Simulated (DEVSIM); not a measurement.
Structure: TiN/Ta2O5/p-Ge capacitor, at 300 K.

| layer (left to right) | material | thickness (nm) | Na (cm⁻³) |
|---|---|---|---|
| 1 | Ta2O5 | 2.60 | - |
| 2 | Ge | 1900 | 9.8e15 |

Metal gate on the left, work function 4.7 eV. Fixed charge at the semiconductor interface 4e11 cm⁻² (in units of +e); no interface traps.

This is a model device: material constants are rounded textbook-type values typed into the input, and sizes, dopings and lifetimes were drawn at random. Values at 300 K.

```tsv
parameter	Ta2O5	Ge
gap (eV)	4.4	0.664
affinity (eV)	3.3	4
permittivity	24	16
Nc (cm⁻³)	-	1.04e19
Nv (cm⁻³)	-	6e18
```

Simulated with DEVSIM: 1D Poisson equation in equilibrium, Boltzmann statistics, complete ionisation; no quantum confinement or tunnelling. Metal contacts follow the ideal Schottky-Mott rule: no Fermi-level pinning, no interface dipoles.

Q: Tabulate band edges, carrier densities and field at 0.45 V on the gate.

A: Energies count from the Fermi level of the right contact; mesh points crowd at the junctions.

```json
[
 {"x (μm)": "0.000", "Ec (eV)": "0.950", "Ev (eV)": "-3.450", "n (cm⁻³)": "< 1e2", "p (cm⁻³)": "< 1e2", "field (V/cm)": "-15000"},
 {"x (μm)": "0.0008205", "Ec (eV)": "0.949", "Ev (eV)": "-3.451", "n (cm⁻³)": "< 1e2", "p (cm⁻³)": "< 1e2", "field (V/cm)": "-15000"},
 {"x (μm)": "0.001643", "Ec (eV)": "0.948", "Ev (eV)": "-3.453", "n (cm⁻³)": "< 1e2", "p (cm⁻³)": "< 1e2", "field (V/cm)": "-15000"},
 {"x (μm)": "0.002471", "Ec (eV)": "0.946", "Ev (eV)": "-3.454", "n (cm⁻³)": "< 1e2", "p (cm⁻³)": "< 1e2", "field (V/cm)": "-15000"},
 {"x (μm)": "0.003969", "Ec (eV)": "0.249", "Ev (eV)": "-0.415", "n (cm⁻³)": "6.8e14", "p (cm⁻³)": "6.4e11", "field (V/cm)": "22000"},
 {"x (μm)": "0.006420", "Ec (eV)": "0.255", "Ev (eV)": "-0.409", "n (cm⁻³)": "5.5e14", "p (cm⁻³)": "7.9e11", "field (V/cm)": "22000"},
 {"x (μm)": "0.01124", "Ec (eV)": "0.265", "Ev (eV)": "-0.399", "n (cm⁻³)": "3.7e14", "p (cm⁻³)": "1.2e12", "field (V/cm)": "21000"},
 {"x (μm)": "0.02590", "Ec (eV)": "0.295", "Ev (eV)": "-0.369", "n (cm⁻³)": "1.1e14", "p (cm⁻³)": "3.8e12", "field (V/cm)": "20000"},
 {"x (μm)": "0.04958", "Ec (eV)": "0.339", "Ev (eV)": "-0.325", "n (cm⁻³)": "2.1e13", "p (cm⁻³)": "2.1e13", "field (V/cm)": "17000"},
 {"x (μm)": "0.09620", "Ec (eV)": "0.407", "Ev (eV)": "-0.257", "n (cm⁻³)": "1.5e12", "p (cm⁻³)": "2.9e14", "field (V/cm)": "12000"},
 {"x (μm)": "0.1880", "Ec (eV)": "0.477", "Ev (eV)": "-0.187", "n (cm⁻³)": "1.0e11", "p (cm⁻³)": "4.3e15", "field (V/cm)": "3800"},
 {"x (μm)": "0.4668", "Ec (eV)": "0.498", "Ev (eV)": "-0.166", "n (cm⁻³)": "4.5e10", "p (cm⁻³)": "9.8e15", "field (V/cm)": "16"},
 {"x (μm)": "0.9174", "Ec (eV)": "0.498", "Ev (eV)": "-0.166", "n (cm⁻³)": "4.5e10", "p (cm⁻³)": "9.8e15", "field (V/cm)": "≈ 0"},
 {"x (μm)": "1.387", "Ec (eV)": "0.498", "Ev (eV)": "-0.166", "n (cm⁻³)": "4.5e10", "p (cm⁻³)": "9.8e15", "field (V/cm)": "≈ 0"},
 {"x (μm)": "1.696", "Ec (eV)": "0.498", "Ev (eV)": "-0.166", "n (cm⁻³)": "4.5e10", "p (cm⁻³)": "9.8e15", "field (V/cm)": "≈ 0"},
 {"x (μm)": "1.798", "Ec (eV)": "0.498", "Ev (eV)": "-0.166", "n (cm⁻³)": "4.5e10", "p (cm⁻³)": "9.8e15", "field (V/cm)": "≈ 0"},
 {"x (μm)": "1.850", "Ec (eV)": "0.498", "Ev (eV)": "-0.166", "n (cm⁻³)": "4.5e10", "p (cm⁻³)": "9.8e15", "field (V/cm)": "≈ 0"},
 {"x (μm)": "1.877", "Ec (eV)": "0.498", "Ev (eV)": "-0.166", "n (cm⁻³)": "4.5e10", "p (cm⁻³)": "9.8e15", "field (V/cm)": "≈ 0"},
 {"x (μm)": "1.893", "Ec (eV)": "0.498", "Ev (eV)": "-0.166", "n (cm⁻³)": "4.5e10", "p (cm⁻³)": "9.8e15", "field (V/cm)": "≈ 0"},
 {"x (μm)": "1.898", "Ec (eV)": "0.498", "Ev (eV)": "-0.166", "n (cm⁻³)": "4.5e10", "p (cm⁻³)": "9.8e15", "field (V/cm)": "≈ 0"},
 {"x (μm)": "1.901", "Ec (eV)": "0.498", "Ev (eV)": "-0.166", "n (cm⁻³)": "4.5e10", "p (cm⁻³)": "9.8e15", "field (V/cm)": "≈ 0"},
 {"x (μm)": "1.903", "Ec (eV)": "0.498", "Ev (eV)": "-0.166", "n (cm⁻³)": "4.5e10", "p (cm⁻³)": "9.8e15", "field (V/cm)": "≈ 0"}
]
```
